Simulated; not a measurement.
Step 6 of the relaxation of P on the Ca site + O vacancy in rock-salt CaO, charge +2: positions (Å) and forces (eV/Å). Computed with PBE, PAW (plane waves to 420 eV). 2×2×2 shifted k-points, spin-polarised from a moment of 1 μB. The relaxation began from the geometry relaxed at the charge before, with small random moves.

```
63
Lattice="9.6625 0.0000 0.0000 0.0000 9.6625 0.0000 0.0000 0.0000 9.6625" Properties=species:S:1:pos:R:3:forces:R:3 pbc="T T T"
P     -0.1731     0.2694     0.3097   -0.6598   -0.1293   -0.2262
Ca    -0.0089     2.6046     2.5558    0.0277   -0.2029   -0.1895
Ca     2.5683     0.0079     2.4082   -0.1949    0.0008   -0.1785
Ca     2.4968     2.3964     0.0031   -0.1087   -0.1420    0.0100
O     -0.0591     1.8731     0.1748   -0.1119    0.1487   -0.3063
O      2.3886     0.0268     0.0419    0.2520    0.0034   -0.0295
O      2.3661     2.4096     2.4067   -0.0066   -0.0106    0.0395
Ca    -0.0040    -0.0215     4.9024    0.0420   -0.0045    0.0195
Ca    -0.0057     2.3666     7.1526    0.0381    0.0956    0.0655
Ca     2.3619     0.0001     7.2642    0.0145    0.0132    0.1760
Ca     2.4329     2.4297     4.8349   -0.0429   -0.0233    0.0173
O     -0.0074     0.0137     7.0798   -0.0821   -0.0013    0.0817
O     -0.0069     2.4042     4.8111   -0.0182   -0.0360   -0.0314
O      2.3806     0.0160     4.7611    0.0068   -0.0038    0.0479
O      2.3779     2.3961     7.2767    0.0254    0.0394   -0.0530
Ca    -0.0051     4.8828    -0.0482    0.0390   -0.0175   -0.0024
Ca    -0.0089     7.1128     2.3581    0.0577    0.0827   -0.0061
Ca     2.4372     4.8505     2.4035   -0.0200   -0.0139    0.0090
Ca     2.3573     7.2799    -0.0167   -0.0401    0.1388    0.0326
O     -0.0085     4.8258     2.3885   -0.0143   -0.0309    0.0211
O     -0.0100     7.0817    -0.0033   -0.0936   -0.0309    0.0251
O      2.3759     4.7678     0.0010    0.0472    0.0659    0.0123
O      2.3743     7.2952     2.3800    0.0230   -0.0590    0.0779
Ca    -0.0051     4.8902     4.8867    0.0149   -0.0295   -0.0087
Ca    -0.0048     7.3093     7.2999    0.0564   -0.0577    0.0048
Ca     2.4043     4.8326     7.2494   -0.0001   -0.0022   -0.0112
Ca     2.4049     7.2574     4.8165   -0.0072    0.0114    0.0239
O     -0.0064     4.7694     7.2594   -0.0194    0.0502   -0.0050
O     -0.0066     7.2822     4.7486   -0.0217   -0.0032    0.0421
O      2.3970     4.8399     4.8180    0.0110   -0.0069   -0.0026
O      2.3911     7.2640     7.2423    0.0070   -0.0155   -0.0013
Ca     4.8292    -0.0214    -0.0469   -0.3627   -0.0024   -0.0162
Ca     4.8204     2.4657     2.4326   -0.0198   -0.0081    0.0256
Ca     7.0805     0.0119     2.4369    0.1170    0.0018    0.1546
Ca     7.1466     2.4313     0.0064   -0.0215    0.2247   -0.0023
O      4.8264     0.0205     2.3892    0.1121   -0.0133   -0.0351
O      4.8275     2.3981     0.0078    0.0834   -0.0494    0.0147
O      7.3773     0.0518     0.0611    1.0581    0.1151    0.0304
O      7.2798     2.4111     2.4125   -0.0461   -0.0409   -0.0099
Ca     4.8225    -0.0035     4.8727   -0.0423   -0.0026    0.0188
Ca     4.8246     2.4207     7.2320   -0.0356    0.0061   -0.0148
Ca     7.2973     0.0037     7.2505   -0.0675    0.0141   -0.1612
Ca     7.2163     2.4331     4.8366    0.0347    0.0057    0.0178
O      4.8330     0.0084     7.2462    0.1011   -0.0040    0.0991
O      4.8255     2.4230     4.8292    0.0098   -0.0313   -0.0295
O      7.2701     0.0169     4.7689   -0.0073   -0.0037    0.0451
O      7.2713     2.4013     7.2790   -0.0369   -0.0401    0.0058
Ca     4.8215     4.8614    -0.0279   -0.0418    0.0206    0.0004
Ca     4.8248     7.2272     2.3938   -0.0364   -0.0046    0.0333
Ca     7.2102     4.8518     2.4074    0.0166   -0.0126    0.0393
Ca     7.2987     7.2645    -0.0158   -0.0207   -0.2216    0.0286
O      4.8256     4.8451     2.4019    0.0084   -0.0216   -0.0184
O      4.8348     7.2600    -0.0106    0.0957    0.0823    0.0228
O      7.2727     4.7762     0.0025   -0.0503    0.0747    0.0098
O      7.2753     7.2996     2.3806   -0.0415    0.0005    0.0180
Ca     4.8241     4.8585     4.8465   -0.0186   -0.0043   -0.0009
Ca     4.8251     7.2475     7.2375   -0.0353    0.0084   -0.0031
Ca     7.2462     4.8353     7.2476   -0.0035   -0.0072   -0.0346
Ca     7.2445     7.2566     4.8211    0.0110   -0.0117    0.0105
O      4.8255     4.8278     7.2474    0.0185    0.0126    0.0119
O      4.8257     7.2641     4.8063    0.0207    0.0200    0.0101
O      7.2532     4.8416     4.8184   -0.0129   -0.0006    0.0069
O      7.2612     7.2663     7.2449   -0.0068    0.0626    0.0682
```

The cell's energy here lies 0.81 eV above the relaxed end, reached after 11 steps.
